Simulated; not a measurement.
GaSb held on (001) InP takes an in-plane strain of -4.09 % and relaxes by +3.34 % along the normal; a/√2 of the free crystal is about 4.40 Å. The k-point mesh leaves the free cell slightly tetragonal, so the strains are taken against the cubic cell of the same volume.

The numbers are results of PBE (plane waves to 420 eV, PAW), not measurements. Spin–orbit coupling is left out. Its k-point mesh 7×7×5, Fermi–Dirac width 0.01 eV.

Problem. Find the Poisson ratio that this response implies and the critical thickness by Matthews and Blakeslee for 60° dislocations in a single layer, h = b (1 − ν/4) [ln(h/b) + 1] / [4π f (1 + ν)].

Solution. ε⊥/ε∥ = −2ν/(1 − ν) gives ν = 0.29 (an average over this finite strain, with a mesh error of a few tenths of a percent of length at most in the strains). With b = a/√2 = 4.40 Å and f = 0.0409, iteration ends at h ≈ 13 Å. The formula is an equilibrium bound; grown layers often stay strained beyond it.
